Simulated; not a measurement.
The structure below was relaxed with r2SCAN, no spin-orbit coupling, at pressure 1.8 GPa.

```
CELL_PARAMETERS angstrom
      4.50981     0.00000     0.00000
     -2.25490     3.90561     0.00000
      0.00000     0.00000     7.34862
ATOMIC_POSITIONS crystal
  Mg 0.66667 0.33333 0.00064
  Mg 0.33333 0.66667 0.50064
  Te 0.66667 0.33333 0.62456
  Te 0.33333 0.66667 0.12456
```

Find the space group and the Wyckoff positions.

Space group P6₃mc (No. 186); a = 4.5098 Å, b = 4.5098 Å, c = 7.3486 Å, α = 90.00°, β = 90.00°, γ = 120.00°

```
atom  site  symmetry       x       y       z
----  ----  --------  ------  ------  ------
Mg      2b       3m.  0.6667  0.3333  0.0006
Te      2b       3m.  0.3333  0.6667  0.1246
```

Describe the coordination.

The crystal has 4 atoms in its conventional cell. Lattice parameters: a = b = 4.5098 Å, c = 7.3486 Å, α = β = 90.00°, γ = 120.00°. Mg is coordinated by 4 Te at 2.758–2.764 Å (tetrahedral). Te has 4 Mg at 2.758–2.764 Å (tetrahedral). (Neighbours: up to the widest gap in distance over summed covalent radii, below 1.35, at either atom; cation-cation and far metal-metal contacts left out.)

With Te present, leaving out spin-orbit coupling can change the band edges. Load acts through the strain it causes; cell and atoms are relaxed under it. Stability against distortions was not tested. The cell was made from MgTe in the wurtzite structure (space group P6_3mc, No. 186) by this change: pressure 1.8 GPa.
